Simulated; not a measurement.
The parent structure is PbTe in the rock salt structure (space group Fm-3m, No. 225).

```
CELL_PARAMETERS angstrom
      0.00000     3.26715     3.26715
      3.26715     0.00000     3.26715
      3.26715     3.26715     0.00000
ATOMIC_POSITIONS crystal
  Te 0.50000 0.50000 0.50000
  Pb 0.00000 0.00000 0.00000
```

Method: r2SCAN, no spin-orbit coupling.

For the base:

| Quantity | Result |
|---|---|
| Valley order | L along ⟨111⟩ 1.09 eV; a point along ⟨110⟩, about 0.5 Å⁻¹ from Γ 1.61 eV; a point along ⟨100⟩, about 0.3 Å⁻¹ from Γ 2.01 eV |

Perturbation: an isotropic linear strain of −2.00 %, atoms relaxed at fixed cell.

Problem. Estimate the effect on the valley order.

Solution. The valley order (the lowest conduction-band minima on the path, energy above the VBM, named in the base's zone) changes from L along ⟨111⟩ 1.09 eV; a point along ⟨110⟩, about 0.5 Å⁻¹ from Γ 1.61 eV; a point along ⟨100⟩, about 0.3 Å⁻¹ from Γ 2.01 eV to L along ⟨111⟩ 0.95 eV; a point along ⟨110⟩, about 0.5 Å⁻¹ from Γ 1.52 eV; a point along ⟨100⟩, about 0.4 Å⁻¹ from Γ 1.96 eV.

Problem. How does this affect the energy relative to the base?

Solution. The energy rises by 18 meV/atom.

Spin-orbit coupling, left out here, strongly narrows the gap of PbTe at L, so these valley energies are too high above the VBM. Valley positions are those of sampled points on the path: the change from 0.3 to 0.4 Å⁻¹ along ⟨100⟩ is within the point spacing and shows no real shift. Away from L the sampled energies can also lie slightly above the true minima, so the small fall of the ⟨100⟩ valley is not resolved. No phonon test of stability was made.
